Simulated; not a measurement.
A structure of (SiC)1/(MgO)7 wurtzite (10-10) superlattice on SiC (SiC and MgO held in this type, which need not be the stable form) off equilibrium:

```
CELL_PARAMETERS angstrom
      3.09193     0.00000     0.00000
      0.00000     5.07423     0.00000
      0.00000     0.00000    23.29160
ATOMIC_POSITIONS crystal
  Si 0.00000 0.00000 0.00000
  C  0.00000 0.37600 0.00000
  Si 0.50000 0.50000 0.03832
  C  0.50000 0.87600 0.03832
  Mg 0.50000 0.00000 0.11879
  O  0.50000 0.37600 0.11879
  Mg 0.00000 0.50000 0.16093
  O  0.00000 0.87600 0.16093
  Mg 0.00000 0.00000 0.24522
  O  0.00000 0.37600 0.24522
  Mg 0.50000 0.50000 0.28736
  O  0.50000 0.87600 0.28736
  Mg 0.50000 0.00000 0.37165
  O  0.50000 0.37600 0.37165
  Mg 0.00000 0.50000 0.41380
  O  0.00000 0.87600 0.41380
  Mg 0.00000 0.00000 0.49809
  O  0.00000 0.37600 0.49809
  Mg 0.50000 0.50000 0.54023
  O  0.50000 0.87600 0.54023
  Mg 0.50000 0.00000 0.62452
  O  0.50000 0.37600 0.62452
  Mg 0.00000 0.50000 0.66667
  O  0.00000 0.87600 0.66667
  Mg 0.00000 0.00000 0.75096
  O  0.00000 0.37600 0.75096
  Mg 0.50000 0.50000 0.79310
  O  0.50000 0.87600 0.79310
  Mg 0.50000 0.00000 0.87739
  O  0.50000 0.37600 0.87739
  Mg 0.00000 0.50000 0.91953
  O  0.00000 0.87600 0.91953
```

Calculation: PBE (plane waves to 420 eV, PAW). Spin–orbit coupling is left out. Its k-point mesh 8×5×1, Fermi–Dirac width 0.01 eV.

**Question.** What forces act on the atoms (eV/Å, in the order given), and what is the pressure?

**Answer.** 
```csv
atom,Fx,Fy,Fz
Si1,0.000,-0.099,0.804
C2,0.000,-1.286,3.065
Si3,0.000,-0.099,-0.804
C4,0.000,-1.286,-3.065
Mg5,0.000,-0.325,0.907
O6,0.000,1.357,-1.556
Mg7,0.000,-0.176,0.729
O8,0.000,0.603,1.266
Mg9,0.000,-0.694,-0.678
O10,0.000,0.581,-0.777
Mg11,0.000,-0.552,0.641
O12,0.000,0.595,0.717
Mg13,0.000,-0.602,-0.622
O14,0.000,0.593,-0.675
Mg15,0.000,-0.590,0.618
O16,0.000,0.593,0.669
Mg17,0.000,-0.594,-0.617
O18,0.000,0.593,-0.666
Mg19,0.000,-0.594,0.617
O20,0.000,0.593,0.666
Mg21,0.000,-0.590,-0.618
O22,0.000,0.593,-0.669
Mg23,0.000,-0.602,0.622
O24,0.000,0.593,0.675
Mg25,0.000,-0.552,-0.641
O26,0.000,0.595,-0.717
Mg27,0.000,-0.694,0.678
O28,0.000,0.581,0.777
Mg29,0.000,-0.176,-0.729
O30,0.000,0.603,-1.266
Mg31,0.000,-0.325,-0.907
O32,0.000,1.357,1.556
```

Pressure: 7.34 GPa.
